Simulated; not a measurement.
# Unnamed-code run on Cu2WSe4 (Fmm2, 7 atoms in the cell): self-consistent single point

Method of the run: PBEsol, default PAW files made with PBE (plane waves; the unnamed code).

Input:

Unnamed-code input:
```yaml
# Cu2WSe4
crystal:
  lattice:
    - [-2.766155, 2.766155, 5.578731]
    - [2.766155, -2.766155, 5.578731]
    - [2.766155, 2.766155, -5.578731]
  atoms:
    - { symbol: Cu, position: [0.000000, 0.500000, 0.500000] }
    - { symbol: Cu, position: [0.500000, 0.000000, 0.500000] }
    - { symbol: W, position: [0.004481, 0.004481, 0.000000] }
    - { symbol: Se, position: [0.882870, 0.367330, 0.000000] }
    - { symbol: Se, position: [0.632670, 0.632670, 0.515540] }
    - { symbol: Se, position: [0.367330, 0.882870, 0.000000] }
    - { symbol: Se, position: [0.117130, 0.117130, 0.484460] }
basis:
  ecutwfc: 420.0 eV
kpoints:
  mp_grid: { grid: [4, 4, 4] }
hamiltonian:
  xc: pbesol
  pseudopotentials: { kind: paw }
scf:
  occupations: { method: fermi_dirac, width: 0.05 eV }
output:
  forces: true
  eigenvalues: true
  stress: true
```

Log, with long lists cut:

```
WARN dft: RAYON_NUM_THREADS=1 ignored (pool sized by the plan → 1); use --threads N
Pseudopotentials: kind: paw
Pseudopotential: Cu, paw, valence charge 19
Pseudopotential: W, paw, valence charge 14
Pseudopotential: Se, paw, valence charge 16
Crystal: 7 atoms, lattice volume = 170.745 Å³
Basis set: ecut = 420 eV, 3395 PW (Γ), exchange–correlation on 96×96×96 points (8 copies of the dense FFT grid, shifted against one another)
Bands: 70, of which v1, the nominal top of the filled ones, is band 58 counted from 1 (57 counted from 0)
Symmetry: 4 space group operations
Space group: Fmm2 (ITA 42), of the structure as read, at distance tolerance 5.5e-5 Å
k-points: 18 of 64 (time reversal used)
PAW frozen core: Cu, regenerated for the run's functional, and the local potential with it
PAW frozen core: W, regenerated for the run's functional, and the local potential with it
PAW frozen core: Se, regenerated for the run's functional, and the local potential with it
Initial density: superposition of atomic densities (neutral atoms: chi_scale 0, normalization atom), corrected by the library's trained network
Initial wavefunctions: pseudopotential atomic-orbital guess
Eigensolver: davidson
Functional: x = pbesol(κ = 0.804, μ = 0.12345679012345678), c = pbesol(β = 0.046)
SCF iter   1: F=—  HF=-45132.877585 eV  |F-HF|=—  |Δ(HF+E_count)|=         —  Δρ=9.42e-3  dr2=1.25e-1  ethr=1.77e-3  ⟨swp⟩=6.0  Hψ=4558  notcnv=0  defer=6
all-band conjugate gradients solve this SCF's bands
preconditioner: auto → Resta (q_TF=auto, 2.558 Å⁻¹)
SCF iter   2: F=—  HF=-45132.889876 eV  |F-HF|=—  |Δ(HF+E_count)|=   1.23e-2  Δρ=1.12e-2  dr2=1.64e-1  ethr=1.08e-4  ⟨swp⟩=2.2  Hψ=2659  notcnv=0  defer=63
SCF iter   3: F=—  HF=-45132.861091 eV  |F-HF|=—  |Δ(HF+E_count)|=   2.88e-2  Δρ=2.02e-3  dr2=5.03e-3  ethr=1.08e-4  ⟨swp⟩=2.0  Hψ=1700  notcnv=0  defer=63
SCF iter   4: F=—  HF=-45132.860910 eV  |F-HF|=—  |Δ(HF+E_count)|=   1.81e-4  Δρ=6.08e-4  dr2=1.06e-3  ethr=4.33e-6  ⟨swp⟩=2.0  Hψ=1685  notcnv=0  defer=63
SCF iter   5: F=—  HF=-45132.861012 eV  |F-HF|=—  |Δ(HF+E_count)|=   1.01e-4  Δρ=2.07e-4  dr2=1.02e-4  ethr=9.17e-7  ⟨swp⟩=2.0  Hψ=1649  notcnv=0  defer=63
SCF iter   6: F=—  HF=-45132.861084 eV  |F-HF|=—  |Δ(HF+E_count)|=   7.23e-5  Δρ=1.16e-4  dr2=2.02e-5  ethr=8.76e-8  ⟨swp⟩=2.0  Hψ=1644  notcnv=0  defer=63
SCF iter   7: F=—  HF=-45132.861007 eV  |F-HF|=—  |Δ(HF+E_count)|=   7.68e-5  Δρ=2.65e-5  dr2=1.13e-6  ethr=1.74e-8  ⟨swp⟩=2.0  Hψ=1665  notcnv=0  defer=63
SCF iter   8: F=—  HF=-45132.861008 eV  |F-HF|=—  |Δ(HF+E_count)|=   1.10e-6  Δρ=1.32e-5  dr2=3.34e-7  ethr=9.77e-10  ⟨swp⟩=2.0  Hψ=1885  notcnv=0  defer=63
SCF iter   9: F=-45132.861008 eV  HF=-45132.861008 eV  |F-HF|=1.28e-8  |Δ(HF+E_count)|=   5.34e-8  Δρ=2.93e-6  dr2=1.69e-8  ethr=8.62e-11  ⟨swp⟩=9.7  Hψ=5224  notcnv=0
SCF 1 converged in 9 iterations: F = -45132.861008 eV  dr2 = 1.69e-8
SCF converged after 9 iterations
Free energy (F): -45132.861008 eV
Harris-Foulkes:  -45132.861008 eV  (|F-HF|=1.28e-8)
Internal energy: -45132.861007 eV  (E = F + TS)
E sigma→0 (E₀):  -45132.861008 eV
Entropy (-TS):   -0.000001 eV (-0.000 meV/atom)
Fermi energy:    8.412123 eV
--- Per-component energies (eV) ---
  E_band       = -2886.605842
  E_kinetic    = 1522.197594
  E_local      = -24725.542793  (includes V_loc(G=0)·N_el)
  E_nonlocal   = -1575.676641
  E_hartree    = 11457.141300
  E_xc         = -853.354004
  E_vxc        = -857.404034  (∫ρ·V_xc dr)
  E_paw        = -19165.608385  (= ΣΔE_a)
  E_vpaw       = -164.474758  (= ΣTr[D̂ρ^β])
  E_aug_tail   = -0.001901  (compensation charges beyond the density's cutoff)
  E_ewald      = -11796.684175
  E_core_change = 4.667998  (= ΣΔE_core)
  E_smearing   = -0.000001  (= −TS)
  E_closure    = 0.000000  (closes the sum)
  Σ components = -45132.861008   (vs F -45132.861008, Δ=0.00e0)
--- Forces (eV/Å), atoms counted from 1 ---
  atom   1  Cu    -0.00000000     0.00000000    -0.06474705
  atom   2  Cu    -0.00000000     0.00000000    -0.06474705
  atom   3  W     -0.00000000    -0.00000000    -1.19907003
  atom   4  Se     0.37431564    -0.37431564     0.51617606
  atom   5  Se     0.08010850     0.08010850     0.14812864
  atom   6  Se    -0.37431564     0.37431564     0.51617606
  atom   7  Se    -0.08010850    -0.08010850     0.14812864
  max |Σ_I F_I| component: 4.53e-5 eV/Å
--- Stress (GPa, compression-positive) ---
       -0.195301      -0.998278       0.000000
       -0.998278      -0.195301      -0.000000
        0.000000      -0.000000       0.380302
  P = ⅓ Tr σ = -0.0034 GPa (-0.034 kbar)
  The stress holds the Pulay correction. Without it, at fixed plane waves, as pw.x and ABINIT print it: P = -0.0339 GPa
--- Band table (eV; the first three rows and the last of 18) ---
  k-point 0: bands = ["-104.2459", "-104.2459", "-66.5483", "-61.8505", "-61.8505", "-61.7671", "-61.7671", "-61.7196", "-61.7195", "-39.7141", "-39.7124", "-39.7035", "-39.7034", "-39.6805", "-39.6803", "-39.6689", "-39.6685", "-39.6595", [...]
  k-point 1: bands = ["-104.2459", "-104.2459", "-66.5483", "-61.8504", "-61.8504", "-61.7671", "-61.7671", "-61.7196", "-61.7195", "-39.7143", "-39.7123", "-39.7036", "-39.7034", "-39.6805", "-39.6803", "-39.6689", "-39.6684", "-39.6595", [...]
  k-point 2: bands = ["-104.2459", "-104.2459", "-66.5484", "-61.8504", "-61.8503", "-61.7671", "-61.7671", "-61.7196", "-61.7195", "-39.7144", "-39.7121", "-39.7036", "-39.7033", "-39.6805", "-39.6803", "-39.6690", "-39.6684", "-39.6595", [...]
  k-point 17: bands = ["-104.2459", "-104.2458", "-66.5483", "-61.8505", "-61.8504", "-61.7671", "-61.7671", "-61.7195", "-61.7195", "-39.7141", "-39.7124", "-39.7035", "-39.7034", "-39.6805", "-39.6803", "-39.6689", "-39.6684", "-39.6595", [...]
```

The run converged in 9 iterations.

The starting cell comes from a database of computed structures (which also holds hypothetical and non-ambient phases and stackings), without a prior relaxation at this level. Its lattice was rescaled by up to half a per cent. One atom was moved a little off its site on purpose. Spin-orbit coupling is off. Forces in this geometry exceed 1 eV/Å. The unnamed code's pressure includes its estimate of the finite-basis (Pulay) stress.
